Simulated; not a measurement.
For Si₃Ru₂ (Pbcn, No. 60), PBE-D3(BJ) (plane waves, PAW) gives:

- volume per atom: 13.54 Å³/atom
- cohesive energy: 6.57 eV/atom

**Question.** What does r²SCAN (PAW) give for the same quantities?

**Answer.** 
- equilibrium volume per atom: 13.73 Å³/atom (rises by 1.4 %)
- cohesive energy: 5.94 eV/atom (shrinks by 0.63 eV/atom)

Changes are worked out from the printed values.

Unless a cell is named, each level is at its own relaxed cell.

Caveats: the relaxation could not lower the start's symmetry, so the cell can be a saddle point above a distorted one (PBE-D3(BJ), r²SCAN). The program's density-functional and Hartree–Fock values are scalar-relativistic unless marked +SOC, with PAW data made under PBE.
